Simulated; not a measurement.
A computed series for hypothetical P4_2/mnm MgO: pressure series

The parent structure is MgO (space group P4_2/mnm, No. 136; a = 5.565 Å, c = 3.292 Å; a hypothetical phase, not in the database extracts checked).

Cell and atoms are relaxed at each pressure.

All numbers come from Kohn–Sham DFT with the PBE functional, run with PAW and 420 eV plane waves, no spin-orbit coupling.

```json
[
 {"P (GPa)": "-2.00", "V (Å³/atom)": "13.001"},
 {"P (GPa)": "-1.00", "V (Å³/atom)": "12.871"},
 {"P (GPa)": "0.29", "V (Å³/atom)": "12.712"},
 {"P (GPa)": "1.51", "V (Å³/atom)": "12.568"},
 {"P (GPa)": "3.00", "V (Å³/atom)": "12.401"},
 {"P (GPa)": "5.00", "V (Å³/atom)": "12.192"},
 {"P (GPa)": "7.50", "V (Å³/atom)": "11.943"},
 {"P (GPa)": "10.00", "V (Å³/atom)": "11.704"}
]
```

**Question.** Fit a third-order Birch–Murnaghan equation of state.

**Answer.** Least squares on P(V) = (3B₀/2)[(V₀/V)^(7/3) − (V₀/V)^(5/3)]·[1 + (3/4)(B₀′ − 4)((V₀/V)^(2/3) − 1)] gives V₀ = 12.75 Å³/atom, B₀ ≈ 110 GPa (rounded to two significant figures) and B₀′ = 2.6.

Load acts through the strain it causes; cell and atoms are relaxed under it. Whether these cells are dynamically stable was not tested. Competing high-pressure phases were not computed.
